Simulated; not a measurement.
The parent structure is VO₂ in the rutile structure (space group P4_2/mnm, No. 136; a = 4.537 Å, c = 2.803 Å; ferromagnetic).

Computed with PBEsol, scalar-relativistic without spin-orbit coupling, earlier PAW set.

One change was made to it. Results:

| quantity | base | after |
|---|---|---|
| largest site moment | 0.79 μB | 0.75 μB |
| lattice parameter a | 4.537 Å | 4.487 Å |
| band gap | zero | zero |
| magnetic state | ferromagnetic | ferromagnetic |

Task: Which of these changes matches the shifts?
(A) pressure 22.5 GPa
(B) pressure 0.9 GPa
(C) pressure 4.5 GPa
(D) pressure 30 GPa
(E) pressure 9 GPa

Result: E, pressure 9 GPa. For comparison, the lattice parameter a in the other runs: pressure 22.5 GPa gives 4.428 Å; pressure 30 GPa gives 4.401 Å; pressure 0.9 GPa gives 4.532 Å; pressure 4.5 GPa gives 4.510 Å.

The magnetic state is the one reached from the starting moments; the real material's order can differ, and small cells can't hold many antiferromagnetic ones. Load acts through the strain it causes; cell and atoms are relaxed under it. Stability against distortions was not tested. Competing high-pressure phases were not computed. No Hubbard U is applied, and correlation can decide whether such a compound is a metal. The base started in Pnnm and relaxed to P4_2/mnm at this level.
